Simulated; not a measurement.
```
CELL_PARAMETERS angstrom
     10.18551     0.09170    -1.67476
      0.05278     5.18058     0.03430
      0.03425     0.03513     5.39369
ATOMIC_POSITIONS crystal
  Zr 0.13574 0.46014 0.70671
  Zr 0.63930 0.45215 0.72696
  Zr 0.36319 0.53354 0.28361
  Zr 0.85537 0.55069 0.29224
  Zr 0.36260 0.94965 0.78286
  Zr 0.86155 0.96582 0.79090
  Zr 0.13412 0.04438 0.20973
  Ti 0.62257 0.03781 0.19669
  O  0.03097 0.19027 0.86248
  O  0.53116 0.16695 0.85788
  O  0.47689 0.80402 0.13495
  O  0.97001 0.81666 0.13804
  O  0.46844 0.66962 0.63134
  O  0.97044 0.70011 0.63440
  O  0.02935 0.32090 0.36032
  O  0.53858 0.29018 0.35331
  O  0.22972 0.73955 0.97157
  O  0.72820 0.73412 0.96480
  O  0.27652 0.24885 0.02500
  O  0.76241 0.23888 0.05942
  O  0.27558 0.24231 0.52304
  O  0.78830 0.29104 0.57047
  O  0.22749 0.75245 0.46804
  O  0.72149 0.79993 0.45523
```

Calculation: PBE (plane waves to 420 eV, PAW). No spin–orbit coupling; the runs are not spin-polarised; PBE gaps are too small against experiment. Its k-point mesh 2×4×4, Fermi–Dirac width 0.01 eV.

Question: Give the composition and order of this alloy cell, and its volume, bond lengths and gap.

Answer: A 24-atom cell of (Zr,Ti)O2 started in the monoclinic (baddeleyite) structure, site fractions Zr 0.875, Ti 0.125, short-range order -0.14 among the nearest mixed sites of the first mixed sublattice (0 is random, a negative value favours unlike neighbours), space group P1 at the end.
- volume per atom: 11.87 Å³
- O–Zr bonds (within 1.22 times the sum of covalent radii): 2.177 Å on average, from 2.033 to 2.547 (49)
- O–Ti bonds (within 1.22 times the sum of covalent radii): 2.032 Å on average, from 1.842 to 2.376 (6)
- check of the structure type: not passed: over a tenth of the atoms count other neighbours than the ideal type within 1.2 times their shortest bond (scaled by covalent radii), so no mixing enthalpy is given
- PBE gap over the mesh and listed points off it: 3.04 eV
